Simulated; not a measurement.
A 48-atom cell of Zr on the S site in monolayer 1T ZrS2, charge 0, off equilibrium (a step of a relaxation). Computed with PBE, PAW (plane waves to 420 eV). 3×3×1 Γ-centred k-points, no spin polarisation. The relaxation began from host sites, with small random moves.

```
48
Lattice="14.742 0.000 0.000 -7.371 12.767 0.000 0.000 0.000 20.000" Properties=species:S:1:pos:R:3 pbc="T T T"
Zr     0.005     0.023     9.780
Zr     0.176     2.007    12.195
S      1.928     1.009     8.400
Zr    -1.884     3.196     9.806
S     -1.814     5.226    11.441
S     -0.017     4.322     8.447
Zr    -3.681     6.390    10.022
S     -3.692     8.513    11.454
S     -1.855     7.442     8.563
Zr    -5.548     9.617    10.027
S     -5.572    11.791    11.471
S     -3.699    10.636     8.569
Zr     3.661     0.017     9.980
S      3.574     2.143    11.454
S      5.526     1.079     8.566
Zr     1.872     3.185     9.740
S      1.802     5.218    11.442
S      3.758     4.295     8.480
Zr    -0.001     6.357     9.978
S     -0.002     8.497    11.444
S      1.848     7.441     8.565
Zr    -1.843     9.582    10.012
S     -1.852    11.708    11.447
S     -0.003    10.639     8.560
Zr     7.367     0.000    10.012
S      7.361     2.128    11.457
S      9.207     1.079     8.565
Zr     5.503     3.192    10.017
S      5.521     5.316    11.466
S      7.364     4.254     8.582
Zr     3.669     6.364    10.024
S      3.690     8.514    11.449
S      5.517     7.456     8.586
Zr     1.844     9.574    10.013
S      1.850    11.711    11.444
S      3.694    10.637     8.564
Zr    11.070     0.007     9.975
S     11.137     2.147    11.449
S     12.819     1.050     8.431
Zr     9.213     3.190    10.024
S      9.216     5.319    11.465
S     11.000     4.277     8.509
Zr     7.369     6.391    10.027
S      7.367     8.520    11.473
S      9.216     7.454     8.585
Zr     5.546     9.606    10.020
S      5.577    11.806    11.453
S      7.372    10.577     8.499
```

Which atoms (counted from 1) feel the largest forces, and how much energy is released by the end of this relaxation?


| atom | Fx | Fy | Fz | size (eV/Å) |
|---|---|---|---|---|
| Zr2 | 0.41 | -0.32 | -1.11 | 1.22 |
| S11 | -0.22 | 0.39 | 0.04 | 0.45 |
| Zr13 | 0.33 | -0.21 | 0.11 | 0.41 |
| S17 | -0.19 | -0.34 | -0.08 | 0.40 |
| S14 | -0.37 | -0.03 | 0.08 | 0.38 |
Relaxation lowers the energy by 1.90 eV.
